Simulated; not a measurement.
Step 1 of the relaxation of O interstitial started as a split pair with O in polar orthorhombic HfO2, charge −2: positions (Å) and forces (eV/Å). Level of theory: PBE, PAW (plane waves to 420 eV). 2×2×2 shifted k-points, no spin polarisation. The relaxation began from the geometry relaxed at the charge before, with small random moves. Other starts of this defect can end lower.

```
97
Lattice="10.5877 0.0000 0.0000 0.0000 10.1382 0.0000 0.0000 0.0000 10.2024" Properties=species:S:1:pos:R:3:forces:R:3 pbc="T T T"
Hf     0.0504     1.2406     1.4117    0.7675    0.1258   -1.3459
Hf     2.4715     1.3690     3.8151   -0.1711    0.2335   -0.4900
Hf     2.9226     3.8206     1.3678   -1.8261   -1.2519   -2.2454
Hf     5.1443     3.7255     3.9111   -0.3734   -0.0867   -0.1613
O      0.7027     0.3405     3.2280    0.0530   -0.3404    0.1817
O      1.4296     2.7212     2.4409   -0.3590   -0.2165    0.4325
O      1.9893     0.3730     0.7379    0.5247   -0.7709    0.2524
O      3.3609     4.7333     3.2311    0.1605    0.3879    0.5551
O      3.9375     2.2926     0.0807    0.3400   -0.2553    0.1585
O      4.1035     2.3540     2.6494    0.1947    0.0973   -0.1166
O      4.5845     4.7732     0.6012    0.8665    0.2387   -0.3762
Hf     0.1998     1.3493     6.3743    0.2502    0.2124    0.4521
Hf     2.4108     1.3719     9.0137   -1.0461    1.8624    1.7339
Hf     2.8214     3.7070     6.4054   -0.0620   -0.1300    0.5904
Hf     5.1215     3.7072     8.9752   -0.7874   -0.3698    0.0965
O      0.8180     0.1250     8.0341   -0.1226    0.0921   -0.7727
O      1.2241     2.7327     5.0403   -0.0045   -0.0169    0.2141
O      1.4651     2.6634     7.5928   -0.2295   -0.2691   -1.0753
O      1.9491     0.3483     5.6089    0.0604   -0.0697    0.1475
O      3.4264     4.7962     8.1849    0.1261   -0.1603   -0.5954
O      3.8702     2.3314     5.1542   -0.0030    0.0449    0.0888
O      4.0737     2.3339     7.7090    0.2845    0.4391   -0.1371
O      4.6063     4.7272     5.7049    0.1255    0.0863   -0.0829
Hf     0.1776     6.4424     1.3349    0.7620   -0.2904   -0.2480
Hf     2.4583     6.4458     3.9062   -0.0575   -0.2490   -0.3368
Hf     2.8196     8.7752     1.3332   -0.2545    0.4060   -0.1511
Hf     5.0985     8.7933     3.9107   -0.2238    0.2018   -0.2205
O      0.6954     5.4332     3.1818    0.0282    0.1866    0.0280
O      1.2098     7.8413     0.0468    0.0954   -0.0076    0.0066
O      1.4137     7.8289     2.6340   -0.0820    0.0891    0.1705
O      2.0455     5.5983     0.7622   -0.6433    1.6556    0.7188
O      3.3749     9.8030     3.1585    0.1283   -0.2431    0.0505
O      3.8962     7.4261     0.0435    0.1423    0.0743    0.0183
O      4.0804     7.4053     2.6291    0.0524    0.0192    0.0449
O      4.6099     9.7613     0.6265    0.0632   -0.1568   -0.0523
Hf     0.1848     6.3702     6.4624    0.1054   -0.2290    0.2593
Hf     2.4914     6.3841     9.0073   -0.4652   -0.7735    0.4026
Hf     2.7762     8.8404     6.4841   -0.2214    0.1298    0.2786
Hf     5.1203     8.8068     8.9791   -0.3226    0.0987    0.1605
O      0.6840     5.4076     8.2543    0.1754    0.1382   -0.1060
O      1.1779     7.7858     5.1895    0.0146    0.0234   -0.0010
O      1.4686     7.7070     7.7161    0.1295    0.0078   -0.1472
O      1.9384     5.4000     5.6947   -0.0632    0.0781   -0.0213
O      3.3599     9.8287     8.2903    0.4199   -0.6707   -0.2865
O      3.8115     7.4458     5.1886    0.1345   -0.0329    0.0247
O      4.0957     7.4412     7.7267    0.1198    0.1405   -0.1583
O      4.5771     9.7915     5.7327    0.0683   -0.0036    0.0385
Hf     5.4560     1.3403     1.3283   -0.4966    0.2116   -0.2152
Hf     7.7647     1.3368     3.8846    0.0959    0.0736   -0.1649
Hf     8.0383     3.7579     1.3633    0.1423    0.0424    0.0119
Hf    10.4077     3.7318     3.8358    0.2435   -0.2060   -0.1326
O      6.0029     0.3345     3.1866    0.0868   -0.0970    0.1076
O      6.4318     2.7327     0.0707    0.2789    0.0688    0.0549
O      6.7158     2.7083     2.6207    0.1352    0.0023    0.1010
O      7.2202     0.3343     0.6037    0.0718   -0.0704   -0.1067
O      8.6394     4.7440     3.1774   -0.1089   -0.0224    0.0530
O      8.9156     2.4487     0.1059   -0.1552    0.0183   -0.2734
O      9.3647     2.3371     2.6219   -0.6484    0.4985    0.2245
O      9.8908     4.7316     0.6684   -0.1471   -0.1589    0.0468
Hf     5.4501     1.3563     6.4337   -0.2302    0.1374    0.1066
Hf     7.7565     1.3604     8.9771    0.2793    0.1734    0.2175
Hf     8.1293     3.7135     6.4338    0.2928   -0.0657    0.1144
Hf    10.3972     3.6595     9.0758    2.0159   -0.6015    0.9124
O      5.9973     0.3581     8.2449    0.1525   -0.0271   -0.0071
O      6.5146     2.7236     5.1679    0.0710   -0.0513    0.0634
O      6.7168     2.7435     7.7140    0.0729   -0.0638   -0.0304
O      7.2167     0.3436     5.6995    0.0562   -0.1194    0.0512
O      8.6657     4.7431     8.2209   -0.2938    0.1085   -0.0639
O      9.1589     2.3449     5.1344   -0.0778   -0.0208    0.1493
O      9.3856     2.3348     7.6880   -0.4096   -0.3383   -0.1730
O      9.8784     4.7080     5.6845   -0.0257    0.0263   -0.0436
Hf     5.4721     6.4595     1.3175   -0.2846   -0.0239   -0.0515
Hf     7.7480     6.4246     3.8908    0.0810   -0.0982    0.0101
Hf     8.0960     8.7506     1.2986    0.4825    0.2938   -0.1739
Hf    10.3940     8.7586     3.9069    0.2624    0.2871   -0.2643
O      6.0068     5.3965     3.1117    0.1541    0.0827    0.0558
O      6.5295     7.8032     0.0417    0.0201    0.0335   -0.0048
O      6.7145     7.7971     2.6072    0.0482    0.0239    0.0507
O      7.2266     5.4375     0.5836   -0.1109    0.0702   -0.0666
O      8.6821     9.8359     3.0770   -0.1300   -0.1414    0.0345
O      9.1616     7.3665     0.0399   -0.1933   -0.0086    0.0290
O      9.3502     7.4189     2.6041   -0.1276   -0.0307    0.0746
O      9.8813     9.7175     0.5526   -0.7429   -0.5006    0.3114
Hf     5.4468     6.4290     6.4528   -0.2125   -0.2695    0.1851
Hf     7.7772     6.4076     8.9579    0.1566   -0.1126   -0.0214
Hf     8.1064     8.7991     6.4405    0.1630    0.0073    0.0019
Hf    10.4308     8.7627     8.9353    0.2432    0.2675    0.3125
O      6.0100     5.4127     8.2520    0.2114    0.1922   -0.0040
O      6.4786     7.7788     5.1597    0.0562    0.0083    0.0379
O      6.7357     7.7940     7.7017   -0.0288   -0.0047   -0.0048
O      7.2223     5.4011     5.7030   -0.0483    0.1701   -0.0942
O      8.6505     9.7947     8.2549   -0.1156    0.0540   -0.1005
O      9.1240     7.4164     5.1502   -0.1202    0.0186    0.0697
O      9.3846     7.4214     7.6931   -0.2278    0.0145   -0.2274
O      9.8336     9.7969     5.6649   -0.0621    0.0114    0.0871
O      0.5426     1.8383    -0.4063   -1.9623   -1.7562    0.0689
O      1.7480     3.5103    -0.2942    2.2115    1.4172    0.6994
```

The cell's energy here lies 1.75 eV above the relaxed end, reached after 11 steps.
